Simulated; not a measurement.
Take KCl in the zinc blende structure (space group F-43m, No. 216; a = 7.069 Å; a hypothetical phase, not in the database extracts checked) as the base.

(Cell as relaxed with PBE.)

Levels (PAW): PBE (420 eV, without spin-orbit coupling); PBEsol (420 eV, scalar-relativistic without spin-orbit coupling).

Each level relaxes its own structure.

| base | PBE | PBEsol |
|---|---|---|
| volume per atom | 44.15 Å³ | 41.99 Å³ |
| lattice parameter a | 7.069 Å | 6.952 Å |
| band gap | 4.73 eV | 4.84 eV |

Now apply this change: I takes the place of Cl on all its sites; the structure is relaxed again.

```json
[
 {"quantity": "gap character", "PBE": "direct at Γ", "PBEsol": "___"},
 {"quantity": "band gap", "PBE": "3.90 eV", "PBEsol": "___"},
 {"quantity": "shift of the gap caused by the change", "PBE": "-0.83 eV", "PBEsol": "___"},
 {"quantity": "electron mass", "PBE": "0.46 mₑ (at Γ)", "PBEsol": "___"}
]
```

Problem. What does PBEsol give?

Solution. 
- gap character, PBEsol: direct at Γ
- band gap, PBEsol: 3.97 eV
- shift of the gap caused by the change, PBEsol: -0.87 eV
- electron mass, PBEsol: 0.44 mₑ (at Γ)

PBE's band gap lies 0.078 eV below PBEsol's; PBE's shift of the gap caused by the change lies 0.04 eV above PBEsol's; the two agree on the gap character. Neither level is exact; PBEsol is the comparison here, not a measurement.

Spin-orbit coupling, missing from the scalar runs, can matter with I. Masses are band curvatures over ±0.01 Å⁻¹ around the edge. Stability against distortions was not tested. As relaxed here, KI is a hypothetical phase, not in the database extracts checked.
